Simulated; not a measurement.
The starting structures come from a database of crystals and need not be the phases stable at ambient conditions.

Inside the gap of an insulator the Bloch states are evanescent, with a wavenumber k + iκ along the transport direction.

Given:

```xyz
5
Lattice="3.8901 0.0000 0.0000 0.0000 3.8901 0.0000 1.9451 -1.9451 6.0977" Properties=species:S:1:pos:R:3 pbc="T T T"
Bi     3.8901     0.0000     4.3232
Bi     1.9451     1.9451     1.7745
Se     0.0000     0.0000     0.0000
O      3.8901     1.9451     3.0489
O      1.9451     0.0000     3.0489
```

The cell was relaxed by PBE-D3(BJ).

Transport runs along the normal of the first two printed cell vectors, the (001) plane of the conventional cell.

The gap is the functional's own, uncorrected, and κ follows it; spin-orbit coupling is left out. Mid-gap means the computed energy nearest the middle.

Give the band gap and the smallest decay constant κ at mid-gap that r2SCAN run with an electronic-structure code yields.

Gap 0.89 eV on a 8×8×8 mesh; κ = 0.182 1/Å, at (0.500, 0.500) of the in-plane reciprocal vectors. At the zone centre the slowest state has κ = 0.18 1/Å.
